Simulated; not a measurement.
rock salt KF, (001) cell, strained to AgCl (held in plane at the lattice of AgCl): strain +3.54 and +3.54 % in plane, -1.55 % along the normal after relaxing.

```xyz
4
Lattice="3.9682 0.0000 0.0000 0.0000 3.9682 0.0000 0.0000 0.0000 5.3359" Properties=species:S:1:pos:R:3 pbc="T T T"
K      0.0000     0.0000     0.0000
F      1.9841     1.9841     0.0000
K      1.9841     1.9841     2.6679
F      0.0000     0.0000     2.6679
```

Values marked by level come from PBE (plane waves to 420 eV, PAW); r2SCAN (plane waves to 500 eV, PAW); PBE with spin-orbit coupling (plane waves to 420 eV, PAW); HSE06 (plane waves to 420 eV, PAW). Geometries and values that name no level are of the first. Values not marked SOC have no spin–orbit coupling; PBE gaps are too small against experiment. Its k-point mesh 8×8×6, Fermi–Dirac width 0.01 eV. HSE06 ran on meshes of its own (5×5×4); its edges and gaps are taken over the mesh and over extra points off it, mostly where PBE has its edges.

All levels ran on one geometry.

```
level     mesh  gap (eV)  valence edge over the mean potential (eV)  conduction edge (eV)
-------  -----  --------  -----------------------------------------  --------------------
PBE      8×8×6      5.66                                      -1.70                  3.96
r2SCAN   8×8×6      6.30                                      -2.23                  4.07
HSE06    5×5×4      7.62                                      -3.27                  4.35
PBE+SOC  8×8×6      5.65                                      -1.69                  3.96
```
